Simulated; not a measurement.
Starting structure for NH3 on the 1x1 (01-12) surface of corundum (cut with top plane 2 O), one in a 1x1 cell, started at the site 'top O'.

Host crystal: corundum, with a band gap (PBE, scalar-relativistic without spin-orbit coupling).

```
CELL_PARAMETERS angstrom
      4.80875     0.00000     0.00000
      0.00000     5.18160     0.00000
      0.00000     0.00000    28.50000
ATOMIC_POSITIONS crystal
  O  0.66121 0.85316 0.34045
  O  0.83879 0.35316 0.34045
  Al 0.52978 0.17852 0.35498
  Al 0.97022 0.67852 0.35498
  O  0.30391 0.46648 0.37285
  O  0.19609 0.96648 0.37285
  Al 0.49610 0.74747 0.40016
  Al 0.00390 0.24747 0.40016
  O  0.65437 0.10379 0.41619
  O  0.84563 0.60379 0.41619
  O  0.15549 0.26503 0.46146
  O  0.34451 0.76503 0.46146
  Al 0.99943 0.61482 0.47534
  Al 0.50057 0.11482 0.47534
  O  0.80505 0.89595 0.50000
  O  0.69495 0.39595 0.50000
  Al 0.99943 0.17708 0.52466
  Al 0.50057 0.67708 0.52466
  O  0.15549 0.52687 0.53854
  O  0.34451 0.02687 0.53854
  O  0.65437 0.68811 0.58381
  O  0.84563 0.18811 0.58381
  Al 0.49610 0.04443 0.59984
  Al 0.00390 0.54443 0.59984
  O  0.30391 0.32542 0.62715
  O  0.19609 0.82542 0.62715
  Al 0.52978 0.61338 0.64502
  Al 0.97022 0.11338 0.64502
  O  0.66121 0.93874 0.65955
  O  0.83879 0.43874 0.65955
  N  0.66121 0.93874 0.71920
  H  0.85669 0.93874 0.73254
  H  0.56347 0.09585 0.73254
  H  0.56347 0.78163 0.73254
```

All values below come from PBE with D3(BJ) dispersion (plane waves to 420 eV, PAW).

Set-up: 34 atoms, 9.1 Å thick at the start under the adsorbate (thin: gaps and levels are the slab's own); mesh 4x4x1; 0.01 eV smearing; dipole correction on; 14 atoms held, the rest relaxed; no symmetry held; no spin, no spin-orbit, no U. Held atoms (counted from 1): 1, 2, 3, 4, 5, 6, 7, 8, 9, 10, 11, 12, 13, 14.

**Question.** Which atoms move most when this structure relaxes, how far, and what energy is gained?

**Answer.** the energy falls by 6.19 eV. At the end it is bonded to Al. In D3-corrected PBE it is, or lies within 0.03 eV of, the lowest of the starts that converged. Moves over a fifth of the largest (Å, atoms counted from 1):

| atom | Δx | Δy | Δz |
|---|---|---|---|
| H32 | -2.23 | -2.74 | -0.15 |
| H34 | -2.15 | -1.26 | -0.97 |
| N31 | -1.63 | -1.91 | -0.27 |
| H33 | -1.08 | -1.91 | -0.05 |

Path of the relaxation:

```csv
step,E − E_final (eV),largest force component (eV/Å)
1,6.189,9.917
6,1.789,0.763
12,1.305,0.416
17,1.115,0.236
22,0.765,0.334
27,0.379,0.341
33,0.032,0.169
38,0.000,0.024
```
